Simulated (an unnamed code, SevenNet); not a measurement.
For L1₀ (CuAu-type) CoPt, the machine-learned potential SevenNet-0 (trained on PBE and PBE+U data) gives:

| Item | Value |
|---|---|
| lattice constant a | 2.702 Å |
| c axis length | 3.720 Å |

Q: What does r²SCAN+rVV10 (plane waves, PAW; the unnamed code) give for the same quantities?

A: 
- lattice constant a: 2.668 Å (decreases by 1.3 %)
- lattice parameter c: 3.710 Å (falls by 0.3 %)

For comparison: lattice constant a 2.694 Å (measured, temperature not stated, no zero-point or thermal correction, P4/mmm two-atom cell, a_fct/√2; as tabulated in Karoui et al. (2013), arXiv:1204.5845); lattice parameter c 3.707 Å (measured, temperature not stated, no zero-point or thermal correction; as tabulated in Karoui et al. (2013), arXiv:1204.5845).

Changes are worked out from the printed values.

Unless a cell is named, each level is at its own relaxed cell (SevenNet-0 13.58, r²SCAN+rVV10 13.21 Å³/atom).

Levels without +SOC leave out spin–orbit coupling, which shifts energies and cells of such heavy elements.

Spin-polarised runs: r²SCAN+rVV10 (parallel moments).

The unnamed code's density-functional and Hartree–Fock values are scalar-relativistic unless marked +SOC, with PAW data made under PBE.
